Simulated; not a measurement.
Hypothetical P6_3/mmc PtSe2, stacking variants

Base system: PtSe2 in the 2H-MoS2 type structure (space group P6_3/mmc, No. 194; a = 3.5048 Å, c = 10.7391 Å; a hypothetical phase, not in the database extracts checked; layered, stacked along the Cartesian z axis).

Each stacking is fully relaxed; a/√3 is a third of the long diagonal of a hexagonal layer's cell, and shifts in brackets are in units of the in-plane vectors.

Method: PBEsol-D3(BJ), PAW, cutoff 420 eV, scalar-relativistic without spin-orbit coupling.

Notes on the quantities. energy relative to the base: σ→0; to 0.01 eV only: unlike meshes or grids.

| variant | shortest interatomic distance | energy relative to the base |
|---|---|---|
| base | 2.536 Å | 0.00 eV/atom |
| two layers a cell, second shifted by a/√3 one way, start P-6m2 | 2.542 Å | -0.02 eV/atom |
| two layers a cell, second turned by 180° and shifted by a/√3 the other way, start P6_3/mmc | 2.546 Å | +0.08 eV/atom |
| two layers a cell, second turned by 180° and shifted by a/√3 one way, start P6_3/mmc | 2.553 Å | -0.08 eV/atom |
| one layer a cell, next layer shifted by a/√3 one way, start R3m | 2.524 Å | -0.01 eV/atom |
| one layer a cell, next layer not shifted, start P-6m2 | 2.544 Å | +0.08 eV/atom |

No phonon test of stability was made. The final runs are not spin-polarised. The layers here are trigonal-prismatic, unlike the octahedral (CdI2-type) layers of the known PtSe2, which is a non-magnetic semimetal.
